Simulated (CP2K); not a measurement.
# Input and output of a self-consistent single point for CdSiP₂ (I-42d, 8 atoms in the cell) (CP2K)

Computed with PBE, GPW, DZVP-MOLOPT-PBE-GTH basis, GTH-PBE potentials (POTENTIAL_UZH) run with CP2K 2026.2.

This input was run:

```
&GLOBAL
  PROJECT cdsip2
  RUN_TYPE ENERGY_FORCE
  PRINT_LEVEL LOW
&END GLOBAL
&FORCE_EVAL
  METHOD Quickstep
  STRESS_TENSOR ANALYTICAL
  &DFT
    BASIS_SET_FILE_NAME BASIS_MOLOPT_UZH
    POTENTIAL_FILE_NAME POTENTIAL_UZH
    &QS
      METHOD GPW
      EPS_DEFAULT 1E-10
    &END QS
    &MGRID
      CUTOFF 500
      REL_CUTOFF 50
      NGRIDS 5
    &END MGRID
    &SCF
      SCF_GUESS ATOMIC
      EPS_SCF 1E-6
      MAX_SCF 100
      ADDED_MOS 9
      &DIAGONALIZATION
        ALGORITHM STANDARD
      &END DIAGONALIZATION
      &MIXING
        METHOD BROYDEN_MIXING
        ALPHA 0.3
        NBUFFER 8
      &END MIXING
      &SMEAR ON
        METHOD GAUSSIAN
        SIGMA [eV] 0.272
      &END SMEAR
    &END SCF
    &KPOINTS
      SCHEME MONKHORST-PACK 6 6 6
      GAMMA_CENTERED T
    &END KPOINTS
    &XC
      &XC_FUNCTIONAL PBE
      &END XC_FUNCTIONAL
    &END XC
    &PRINT
      &MO
        EIGENVALUES T
        OCCUPATION_NUMBERS T
        NDIGITS 8
        FILENAME mo
        &EACH
          QS_SCF 0
        &END EACH
        ADD_LAST NUMERIC
      &END MO
      &MULLIKEN OFF
      &END MULLIKEN
    &END PRINT
  &END DFT
  &SUBSYS
    &CELL
      A 6.59994700 0.00000000 0.00000000
      B 2.11295900 6.25257600 0.00000000
      C -4.35645300 -3.12628800 3.84797900
      PERIODIC XYZ
    &END CELL
    &COORD
      SCALED
      Cd       0.75000000     0.25000000     0.50000000
      Cd       0.00000000     0.00000000     0.00000000
      Si       0.25000000     0.75000000     0.50000000
      Si       0.50000000     0.50000000     0.00000000
      P        0.13240000     0.12500000     0.50740000
      P        0.61760000     0.62500000     0.49260000
      P        0.37500000     0.86760000     0.99260000
      P        0.87500000     0.38240000     0.00740000
    &END COORD
    &KIND Cd
      BASIS_SET DZVP-MOLOPT-PBE-GTH-q12
      POTENTIAL GTH-PBE-q12
    &END KIND
    &KIND Si
      BASIS_SET DZVP-MOLOPT-PBE-GTH-q4
      POTENTIAL GTH-PBE-q4
    &END KIND
    &KIND P
      BASIS_SET DZVP-MOLOPT-PBE-GTH-q5
      POTENTIAL GTH-PBE-q5
    &END KIND
  &END SUBSYS
  &PRINT
    &FORCES ON
    &END FORCES
    &STRESS_TENSOR ON
    &END STRESS_TENSOR
  &END PRINT
&END FORCE_EVAL
```

The program printed (abridged):

```
 GLOBAL| Method name                                                        CP2K
 GLOBAL| Project name                                                     cdsip2
 GLOBAL| Run type                                                   ENERGY_FORCE

 TOTAL NUMBERS AND MAXIMUM NUMBERS

  Total number of            - Atomic kinds:                                   3
                             - Atoms:                                          8
                             - Shell sets:                                     8
                             - Shells:                                        44
                             - Primitive Cartesian functions:                 34
                             - Cartesian basis functions:                    144
                             - Spherical basis functions:                    128

  Maximum angular momentum of- Orbital basis functions:                        3
                             - Local part of the GTH pseudopotential:          0
                             - Non-local part of the GTH pseudopotential:      4

 SCF PARAMETERS         Density guess:                                    ATOMIC
                        max_scf:                                             100
                        max_diis:                                              4
                        eps_scf:                                        1.00E-06
                        eps_diis:                                       1.00E-01
                        eps_eigval:                                     1.00E-05
                        level_shift [a.u.]:                             0.000000
                        added MOs                                         9    0
                        Mixing method:                            BROYDEN_MIXING
                                                charge density mixing in g-space
                        Smear method:                                   GAUSSIAN
                        Smearing width (sigma) [a.u.]:                  1.00E-02
                        Accuracy threshold:                             1.00E-10
                        No outer SCF

 Extrapolation method: initial_guess

 Number of electrons:                                                         52
 Number of occupied orbitals:                                                 26
 Number of molecular orbitals:                                                35

 Number of orbital functions:                                                128
 Number of independent orbital functions:                                    128

 SCF WAVEFUNCTION OPTIMIZATION

  Step     Update method      Time    Convergence         Total energy    Change
     1 NoMix/Diag. 0.30E+00      -     1.20349560      -126.9767004527 -1.27E+02
     2 Broy./Diag. 0.30E+00      -     0.06793358      -126.7681687589  2.09E-01
     3 Broy./Diag. 0.30E+00      -     0.06173946      -126.4032904722  3.65E-01
     4 Broy./Diag. 0.30E+00      -     0.00786209      -126.3213008570  8.20E-02
     5 Broy./Diag. 0.30E+00      -     0.00199629      -126.4057874328 -8.45E-02
     6 Broy./Diag. 0.30E+00      -     0.00133841      -126.3831999363  2.26E-02
     7 Broy./Diag. 0.30E+00      -     0.00019459      -126.3648225974  1.84E-02
     8 Broy./Diag. 0.30E+00      -     0.00008065      -126.3643384235  4.84E-04
     9 Broy./Diag. 0.30E+00      -     0.00003269      -126.3652047830 -8.66E-04
    10 Broy./Diag. 0.30E+00      -     0.00000715      -126.3651839382  2.08E-05
    11 Broy./Diag. 0.30E+00      -     0.00000202      -126.3652666745 -8.27E-05
    12 Broy./Diag. 0.30E+00      -     0.00000034      -126.3653157620 -4.91E-05

  *** SCF run converged in    12 steps ***

  Electronic density on regular grids:        -51.9999999966        0.0000000034
  Core density on regular grids:               51.9999999929       -0.0000000071
  Total charge density on r-space grids:       -0.0000000037
  Total charge density g-space grids:          -0.0000000037

  Overlap energy of the core charge distribution:               0.00000001559838
  Self energy of the core charge distribution:               -233.81596207276900
  Core Hamiltonian energy:                                     66.93265731038905
  Hartree energy:                                              63.10493746018437
  Exchange-correlation energy:                                -22.58694808563483
  Smearing free energy correction:                             -0.00000038979533
  Fermi energy:                                                 0.24502741854012

  Total energy:                                              -126.36531576202560
  Total energy (extrapolated to sigma->0):                   -126.36531556712794

 ENERGY| Total FORCE_EVAL ( QS ) energy [hartree]           -126.365320444752669

 FORCES| Atomic forces [hartree/bohr]
 FORCES|   Atom     x               y               z               |f|
 FORCES|      1 -1.65645358E-07 -1.14952730E-07  1.68431635E-07   2.62719871E-07
 FORCES|      2 -1.68677185E-07 -1.13608852E-07 -1.89343832E-07   2.77866966E-07
 FORCES|      3 -3.84101536E-08 -4.98527481E-08 -9.91956542E-09   6.37105499E-08
 FORCES|      4 -5.80044787E-08 -3.99765798E-08  6.03920367E-09   7.07044444E-08
 FORCES|      5  2.23801588E-02 -3.11862429E-02  3.83855583E-02   5.42853971E-02
 FORCES|      6 -2.23799731E-02  3.11864022E-02 -3.83856337E-02   5.42854654E-02
 FORCES|      7  2.23802148E-02 -3.11861972E-02 -3.83855722E-02   5.42854038E-02
 FORCES|      8 -2.23799859E-02  3.11863487E-02  3.83856620E-02   5.42854599E-02
 FORCES| Sum    -1.61408241E-08 -7.72784542E-09 -1.04107663E-08
 FORCES| Total atomic force                                       2.07033778E-08

 STRESS| Analytical stress tensor [bar]
 STRESS|                        x                   y                   z
 STRESS|      x        9.67505989310E+04  -5.94440949885E+03  -2.85218450276E-01
 STRESS|      y       -5.94440949885E+03   1.00767751980E+05  -1.97502941335E-01
 STRESS|      z       -2.85218450276E-01  -1.97502941335E-01   1.05032615590E+05
 STRESS| 1/3 Trace                                             1.00850322167E+05
```

The run converged in 12 iterations.

The starting cell was generated: these elements placed on a structure prototype, without a prior relaxation; it need not be a known phase or ordering of this composition. Values carry the incompleteness of an atom-centred basis. With a pressure of about 10 GPa the cell is away from its equilibrium volume at this level. Forces in this geometry exceed 1 eV/Å.

Cost on one core of a shared machine: roughly 2 min.
